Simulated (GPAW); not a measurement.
## How far to go with shifted k-point meshes: Ge (R-3m, 2 atoms in the cell)

```
CELL_PARAMETERS angstrom
      0.00000     2.84314     2.84314
      2.84314     0.00000     2.84314
      2.84314     2.84314     0.00000
ATOMIC_POSITIONS crystal
  Ge 0.00508 0.00508 0.00508
  Ge 0.25000 0.25000 0.25000
```

Computed with PBE, GPAW PAW datasets PBE (gpaw-data 1.0.1) (plane waves; GPAW).

Base settings: mode = pw; ecut = 600 eV; xc = PBE; kpts = 5 5 5; mesh shift (steps) = 0 0 0; occupations.name = fermi-dirac; occupations.width = 0.01 eV; nbands = -8; convergence.bands = -6; symmetry.symmorphic = false.

In this ladder: kpts_shift = 0.5 0.5 0.5; nbands = -10; convergence.bands = default.

Only quantities that move along the ladder and can be compared are tabulated.

The count of work is k-points × plane waves × bands × iterations; it is no time. Core times come from one kind of shared machine, to one figure; runs under 30 s give none.

The starting cell has typed, rounded lattice constants, without a prior relaxation at this level. Its lattice was rescaled by up to half a per cent. One atom was moved a little off its site on purpose. In the base run, with a pressure of about 3 GPa the cell is away from its equilibrium volume at this level.

| kpts | free energy less the last step's (meV/atom) | pressure (GPa) | largest difference of a force vector from the last step's (eV/Å) | count of work / last | core time / last (rough) |
|---|---|---|---|---|---|
| 2 2 2 | 108.03 | 2.85 | 0.724 | 0.00097 | – |
| 3 3 3 | 17.57 | 2.67 | 0.110 | 0.0024 | – |
| 4 4 4 | 5.47 | 2.74 | 0.022 | 0.0040 | – |
| 5 5 5 | 2.58 | 2.79 | 0.042 | 0.0085 | – |
| 6 6 6 | 1.48 | 2.82 | 0.038 | 0.013 | – |
| 7 7 7 | 0.94 | 2.84 | 0.029 | 0.018 | – |
| 8 8 8 | 0.62 | 2.85 | 0.023 | 0.024 | – |
| 9 9 9 | 0.43 | 2.86 | 0.016 | 0.034 | – |
| 10 10 10 | 0.30 | 2.86 | 0.011 | 0.044 | – |
| 11 11 11 | 0.22 | 2.87 | 0.008 | 0.059 | – |
| 12 12 12 | 0.16 | 2.87 | 0.006 | 0.073 | – |
| 13 13 13 | 0.12 | 2.87 | 0.004 | 0.093 | – |
| 14 14 14 | 0.09 | 2.87 | 0.003 | 0.11 | 0.1 |
| 16 16 16 | 0.05 | 2.87 | 0.002 | 0.16 | 0.1 |
| 18 18 18 | 0.03 | 2.88 | 0.001 | 0.23 | 0.2 |
| 20 20 20 | 0.02 | 2.88 | 0.000 | 0.31 | 0.3 |
| 22 22 22 | 0.01 | 2.88 | 0.000 | 0.41 | 0.4 |
| 24 24 24 | 0.01 | 2.88 | 0.000 | 0.52 | 0.5 |
| 30 30 30 | 0.00 | 2.88 | 0.000 | 1.0 | 1 |

Coarsest kpts that holds the forces within 0.01 eV/Å of the last step, with all finer ones: 11 11 11, at 0.059 of the last step's count of work; the step before is off by 0.011 eV/Å.

Coarsest kpts that holds the pressure within 0.05 GPa of the last step, with all finer ones: 7 7 7, at 0.018 of the last step's count of work; the step before is off by 0.06 GPa.

Coarsest kpts that holds the free energy within 2 meV/atom of the last step, with all finer ones: 6 6 6, at 0.013 of the last step's count of work; the step before is off by 2.6 meV/atom.
